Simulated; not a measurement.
Data:

```xyz
4
Lattice="3.9551 0.0000 0.0000 0.0000 6.2836 0.0000 0.0000 0.0000 4.2825" Properties=species:S:1:pos:R:3 pbc="T T T"
Sn     1.9775     4.6498     3.7752
S      0.0000     4.1844     2.0349
S      1.9775     2.0992     4.1762
Sn     0.0000     1.6338     1.6339
```

No spin polarisation.

Computed with r2SCAN+rVV10, PAW, 500 eV (without spin-orbit coupling). k-mesh 8×5×8 (Γ-centred); smearing 0.05 eV (Fermi–Dirac).

### Question
Predict the band gap and gap character.

### Answer
The band gap comes out as 0.92 eV and the gap character (in this cell's own zone, which can be folded) comes out as indirect, k = (0, 0.400, 0) in the run's primitive reciprocal basis → Y.

Whether these cells are dynamically stable was not tested. The cell was made from SnS in the GeS type structure (space group Pnma, No. 62; layered, stacked along its long axis; in the cell above the layers are stacked along the Cartesian y axis) by this change: the layers are restacked (one layer a cell, next layer not shifted, start Pmn2_1; a/√3 is a third of the long diagonal of a hexagonal layer's cell, and shifts in brackets are in units of the in-plane vectors) and relaxed.
